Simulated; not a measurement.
Start of a relaxation of (ZnSe)2/(CdSe)8 wurtzite (10-10) superlattice on CdSe (ZnSe held in this type, which need not be the stable form):

```
CELL_PARAMETERS angstrom
      4.38321     0.00000     0.00000
      0.00000     7.15444     0.00000
      0.00000     0.00000    36.96551
ATOMIC_POSITIONS crystal
  Zn 0.00000 0.00000 0.00000
  Se 0.00000 0.37600 0.00000
  Zn 0.50000 0.50000 0.02976
  Se 0.50000 0.87600 0.02976
  Zn 0.50000 0.00000 0.08929
  Se 0.50000 0.37600 0.08929
  Zn 0.00000 0.50000 0.11906
  Se 0.00000 0.87600 0.11906
  Cd 0.00000 0.00000 0.18305
  Se 0.00000 0.37600 0.18305
  Cd 0.50000 0.50000 0.21728
  Se 0.50000 0.87600 0.21728
  Cd 0.50000 0.00000 0.28573
  Se 0.50000 0.37600 0.28573
  Cd 0.00000 0.50000 0.31995
  Se 0.00000 0.87600 0.31995
  Cd 0.00000 0.00000 0.38840
  Se 0.00000 0.37600 0.38840
  Cd 0.50000 0.50000 0.42263
  Se 0.50000 0.87600 0.42263
  Cd 0.50000 0.00000 0.49108
  Se 0.50000 0.37600 0.49108
  Cd 0.00000 0.50000 0.52530
  Se 0.00000 0.87600 0.52530
  Cd 0.00000 0.00000 0.59376
  Se 0.00000 0.37600 0.59376
  Cd 0.50000 0.50000 0.62798
  Se 0.50000 0.87600 0.62798
  Cd 0.50000 0.00000 0.69643
  Se 0.50000 0.37600 0.69643
  Cd 0.00000 0.50000 0.73066
  Se 0.00000 0.87600 0.73066
  Cd 0.00000 0.00000 0.79911
  Se 0.00000 0.37600 0.79911
  Cd 0.50000 0.50000 0.83333
  Se 0.50000 0.87600 0.83333
  Cd 0.50000 0.00000 0.90178
  Se 0.50000 0.37600 0.90178
  Cd 0.00000 0.50000 0.93601
  Se 0.00000 0.87600 0.93601
```

Method: PBE (plane waves to 420 eV, PAW). No spin–orbit coupling. Its k-point mesh 6×4×1, Fermi–Dirac width 0.01 eV.

Held fixed: cell quantities a, b, angles; free forces relaxed under 0.02 eV/Å.

Question: What does it relax into, and how much energy is released?

Answer: The energy falls by 0.296 eV, and the end has space group Pmc2_1, which the start had and the run cannot lower.

```
CELL_PARAMETERS angstrom
      4.38321     0.00000     0.00000
      0.00000     7.15444     0.00000
      0.00000     0.00000    36.97798
ATOMIC_POSITIONS crystal
  Zn 0.00000 0.99623 0.99931
  Se 0.00000 0.35786 0.00357
  Zn 0.50000 0.48856 0.03084
  Se 0.50000 0.85833 0.02586
  Zn 0.50000 0.98856 0.08821
  Se 0.50000 0.35833 0.09320
  Zn 0.00000 0.49623 0.11975
  Se 0.00000 0.85786 0.11549
  Cd 0.00000 0.00048 0.18267
  Se 0.00000 0.37994 0.18296
  Cd 0.50000 0.50520 0.21723
  Se 0.50000 0.88102 0.21761
  Cd 0.50000 0.00457 0.28599
  Se 0.50000 0.38033 0.28566
  Cd 0.00000 0.50394 0.31999
  Se 0.00000 0.87972 0.32011
  Cd 0.00000 0.00314 0.38857
  Se 0.00000 0.37890 0.38838
  Cd 0.50000 0.50274 0.42265
  Se 0.50000 0.87851 0.42272
  Cd 0.50000 0.00234 0.49117
  Se 0.50000 0.37807 0.49106
  Cd 0.00000 0.50219 0.52528
  Se 0.00000 0.87794 0.52535
  Cd 0.00000 0.00219 0.59378
  Se 0.00000 0.37794 0.59371
  Cd 0.50000 0.50234 0.62789
  Se 0.50000 0.87807 0.62800
  Cd 0.50000 0.00274 0.69641
  Se 0.50000 0.37851 0.69634
  Cd 0.00000 0.50314 0.73049
  Se 0.00000 0.87890 0.73068
  Cd 0.00000 0.00394 0.79907
  Se 0.00000 0.37972 0.79895
  Cd 0.50000 0.50457 0.83307
  Se 0.50000 0.88033 0.83340
  Cd 0.50000 0.00520 0.90183
  Se 0.50000 0.38102 0.90145
  Cd 0.00000 0.50048 0.93639
  Se 0.00000 0.87994 0.93610
```
